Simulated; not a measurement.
Band gap of cubic perovskite PbTiO₃ (cubic high-temperature phase) at several levels of theory

No measured value is used here.

```json
[
 {"level (code)": "LDA", "value (eV)": "1.51", "cell (Å³/atom)": "11.72"},
 {"level (code)": "PBE", "value (eV)": "1.66", "cell (Å³/atom)": "12.48"},
 {"level (code)": "PBE-D4", "value (eV)": "1.64", "cell (Å³/atom)": "12.27"},
 {"level (code)": "PBEsol-D3(BJ)", "value (eV)": "1.54", "cell (Å³/atom)": "11.82"},
 {"level (code)": "r²SCAN", "value (eV)": "1.92", "cell (Å³/atom)": "12.19"},
 {"level (code)": "r²SCAN+rVV10", "value (eV)": "1.90", "cell (Å³/atom)": "12.08"},
 {"level (code)": "r²SCAN0", "value (eV)": "3.70", "cell (Å³/atom)": "12.14"},
 {"level (code)": "Hartree–Fock", "value (eV)": "10.29", "cell (Å³/atom)": "12.14"}
]
```

Computed values are for a static lattice. Spin–orbit coupling is included only where a level's name says +SOC; with heavier elements it mostly lowers gaps and can invert bands.  LDA, PBE, PBE-D4, PBEsol-D3(BJ), r²SCAN, r²SCAN+rVV10: the relaxation could not lower the start's symmetry, so the cell can be a saddle point above a distorted one. Values are at the level's own equilibrium cell; r²SCAN0 at a fixed cell, not relaxed at this level and not confirmed as the measured one; Hartree–Fock at a fixed cell, not relaxed at this level and not confirmed as the measured one. Cutoffs and k meshes differ between the levels. The program's density-functional and Hartree–Fock values are scalar-relativistic unless marked +SOC, with PAW data made under PBE.

The program is a quantum-chemistry and plane-wave code.
